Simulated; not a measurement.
# The (110) surface of polar orthorhombic HfO2 (a metastable polymorph) in its 1x1 cell (cut with top plane 3 O, bottom plane 3 O), outermost plane spacing 0.15 Å in the ideal cut

These are r2SCAN, at the PBE geometry (plane waves to 500 eV, PAW) values and carry that method's errors.

Slab: 48 atoms, Hf16O32, 13.2 Å thick at the start; k 5x4x1, smearing 0.025 eV, dipole-corrected; single point; on the structure that PBE left under its start's symmetry; no spin, no spin-orbit, no U.

```json
{
  "surface energy (mean of both faces)": "108 meV/Å^2",
  "ionisation potential (bulk valence edge below the top vacuum level)": "6.31 eV",
  "electron affinity (the ionisation potential less the bulk band gap)": "1.44 eV",
  "cost": "roughly 30 core-minutes"
}
```
